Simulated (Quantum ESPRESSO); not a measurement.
**Variants of one calculation on ZrO₂ (Pca2_1, 12 atoms in the cell)**

```
ZrO2
1.0
    5.39541     0.00000     0.00000
    0.00000     5.18225     0.00000
    0.00000     0.00000     5.20925
Zr O
4 8
Direct
  0.03027   0.73354   0.74906
  0.96973   0.26646   0.24906
  0.46973   0.73354   0.24906
  0.53027   0.26646   0.74906
  0.22988   0.46330   0.50084
  0.77012   0.53670   0.00084
  0.27012   0.46330   0.00084
  0.72988   0.53670   0.50084
  0.36503   0.93264   0.60611
  0.63497   0.06736   0.10611
  0.13497   0.93264   0.10611
  0.86503   0.06736   0.60611
```

Base run A: PBEsol, PseudoDojo standard norm-conserving (PBESOL) pseudopotentials run with Quantum ESPRESSO, self-consistent single point.

Its settings: ecutwfc = 85 Ry; occupations = fixed; potentials = {Zr: Zr.upf, O: O.upf}; K_POINTS = automatic 3 3 3 1 1 1; nbnd = 50; conv_thr = 1e-10 Ry.

The starting cell comes from a database of computed structures (which also holds hypothetical and non-ambient phases and stackings), without a prior relaxation at this level. Its lattice was rescaled by a random factor within 2.5 % of one. In the base run, with a pressure of about -16 GPa the cell is away from its equilibrium volume at this level. The shifted mesh does not hold Γ, so a gap read on it misses any band edge there.

ΔF is the free energy per atom less that of run A. A dash stands where there is no value to compare (another energy zero or no entropy term, no result, no spin, no clean gap, or a mesh too coarse for one). Absolute energies have different zeros for different potentials, functionals, Hubbard and dispersion terms and are not compared across them.

Run A gave: pressure (GPa) -16.46; largest force (eV/Å) 0.254; gap on the mesh (eV) 3.843; k-points 8.

Runs:
- B: ecutrho: default → 680 Ry
- C: conv_thr: 1e-10 Ry → 0.0073 Ry
- D: nbnd: 50 → 56
- E: nosym: default → true
- F: mixing_beta: default → 0.05
- G: mixing_ndim: default → 16
- H: ecutwfc: 85 Ry → 55 Ry; pseudopotentials: {Zr: Zr.upf, O: O.upf} → {Zr: Zr_pbe_v1.uspp.F.UPF, O: O.pbe-n-kjpaw_psl.0.1.UPF}; ecutrho: default → 440 Ry; input_dft: default → pbesol

**Question.** What does run H change against A?

**Answer.** The pressure goes from -16.46 to -16.34 GPa, the largest force hardly changes (0.254 to 0.249 eV/Å) and the gap on the mesh moves little (3.843 to 3.845 eV).

**Question.** What does run C change against A?

**Answer.** The free energy rises by 3.3 meV/atom, the pressure goes from -16.46 to -16.78 GPa, the largest force goes from 0.254 to 0.282 eV/Å and the gap on the mesh goes from 3.843 to 3.776 eV.

```
run  ΔF (meV/atom)  pressure (GPa)  largest force (eV/Å)  gap on the mesh (eV)  k-points
---  -------------  --------------  --------------------  --------------------  --------
A             0.00          -16.46                 0.254                 3.843         8
B             0.01          -16.46                 0.254                 3.843         8
C              3.3          -16.78                 0.282                 3.776         8
D             0.00          -16.46                 0.254                 3.843         8
E             0.00          -16.46                 0.254                 3.843        14
F             0.00          -16.46                 0.254                 3.843         8
G             0.00          -16.46                 0.254                 3.843         8
H                –          -16.34                 0.249                 3.845         8
```
